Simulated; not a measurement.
The starting geometry in the relaxation of the (111) surface of rutile SnO2 in its 1x1 cell (cut with top plane Sn, bottom plane Sn), relaxed from an ideal cut (the real face may reconstruct), outermost plane spacing 0.91 Å in the ideal cut, with 1 Sn a cell over the bulk's ratio.

```
CELL_PARAMETERS angstrom
      5.81303     0.00000     0.00000
      1.80411     5.52599     0.00000
      0.00000     0.00000    28.00000
ATOMIC_POSITIONS crystal
  Sn 0.76315 0.76315 0.29024
  O  0.36495 0.36495 0.32269
  O  0.83815 0.45131 0.33219
  O  0.45131 0.83815 0.33219
  Sn 0.14473 0.14473 0.33219
  O  0.92451 0.92451 0.34168
  Sn 0.52630 0.52630 0.37414
  O  0.12810 0.12810 0.40660
  O  0.60130 0.21446 0.41609
  O  0.21446 0.60130 0.41609
  Sn 0.90788 0.90788 0.41609
  O  0.68766 0.68766 0.42559
  Sn 0.28945 0.28945 0.45805
  O  0.89125 0.89125 0.49050
  O  0.36445 0.97761 0.50000
  O  0.97761 0.36445 0.50000
  Sn 0.67103 0.67103 0.50000
  O  0.45081 0.45081 0.50949
  Sn 0.05261 0.05260 0.54195
  O  0.65440 0.65440 0.57441
  O  0.12760 0.74076 0.58391
  O  0.74076 0.12760 0.58391
  Sn 0.43418 0.43418 0.58391
  O  0.21396 0.21396 0.59340
  Sn 0.81576 0.81576 0.62586
  O  0.41755 0.41755 0.65832
  O  0.89075 0.50391 0.66781
  O  0.50391 0.89075 0.66781
  Sn 0.19733 0.19733 0.66781
  O  0.97711 0.97711 0.67731
  Sn 0.57891 0.57891 0.70976
```

Slab: 31 atoms, O20Sn11, 11.7 Å thick at the start; k 5x5x1, smearing 0.025 eV, dipole-corrected; one frame; start symmetry kept, larger cells not searched; no spin, no spin-orbit, no U.

### Question
Which of the free atoms feel forces over three tenths of the largest in PBE, and what are they?

### Answer


```
atom  Fx (eV/Å)     Fy     Fz
----  ---------  -----  -----
Sn5        1.72   1.25   2.17
Sn29      -1.72  -1.25  -2.17
O2        -1.09  -0.79  -0.52
O30        1.09   0.79   0.52
Sn7       -1.15  -0.83  -0.06
Sn25       1.15   0.83   0.06
```
